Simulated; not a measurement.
Subject: the formation energy of SnC16 (C2/m) from the elements. Reaction: Sn (white tin) + 16 C (graphite) → SnC16 (C2/m). Negative: the products are lower in energy. The value is per atom of the solid.

SnC16 (C2/m), 17 atoms in the cell; this is a structure built by hand that this text hasn't matched to a measured one, k-point mesh 8×8×4 on the run's own vectors.
```
CELL_PARAMETERS angstrom
     -4.27176     2.46690    -0.00148
     -4.27176    -2.46690    -0.00148
     -1.42113     0.00000     9.16867
ATOMIC_POSITIONS crystal
  C  0.00067 0.00067 0.97203
  C  0.16734 0.16734 0.96997
  C  0.90122 0.90122 0.61021
  C  0.06723 0.06723 0.61216
  C  0.00074 0.49967 0.97172
  C  0.16766 0.66663 0.97205
  C  0.90127 0.40022 0.61015
  C  0.06821 0.56715 0.61051
  C  0.49967 0.00074 0.97172
  C  0.66663 0.16766 0.97205
  C  0.40022 0.90127 0.61015
  C  0.56715 0.06821 0.61051
  C  0.50065 0.50065 0.97006
  C  0.66666 0.66666 0.97202
  C  0.40054 0.40054 0.61224
  C  0.56721 0.56721 0.61017
  Sn 0.78362 0.78362 0.29111
```

Sn (white tin, I4₁/amd), 2 atoms in the cell, k-point mesh 22×22×22 on the run's own vectors. Conventional cell: a = b = 5.8626 Å, c = 3.1683 Å, α = β = γ = 90.00°.

C (graphite, P6₃/mmc), 4 atoms in the cell, k-point mesh 18×18×6 on the run's own vectors. Conventional cell: a = b = 2.4650 Å, c = 6.7419 Å, α = β = 90.00°, γ = 120.00°.

All numbers come from an electronic-structure code, plane waves with PAW, the program's default PAW set, cutoff 420 eV, 500 eV for r2SCAN. The structures are at rest with PBE+D3(BJ); other levels are single points on them. Neutral cells; Fermi-Dirac smearing of at most 0.10 eV in the solids, energies taken to zero width. The lattices are those relaxed with PBE+D3(BJ), so at other levels the solids can be strained, which adds to the spread. Larger cells are relaxed on a coarser mesh till forces fall under 0.03 eV/Å, which some starts already meet. A dispersion term (D3(BJ), or D4 for r2SCAN) was computed beside these levels and is taken off wherever the name lacks it. Static lattices, no vibrational contributions. No structure search was made; lower ones may exist. The runs are scalar-relativistic, without spin-orbit coupling.

What value does r2SCAN give?

0.16 eV/atom, for Sn (white tin) + 16 C (graphite) → SnC16 (C2/m).

What do the other levels give, and how wide is the spread?


```csv
Level,value (eV/atom),less r2SCAN
PBE,0.14,-0.02
PBE+D3(BJ),0.15,-0.01
```

The levels shown span only 0.02 eV/atom, too little to tell them apart.
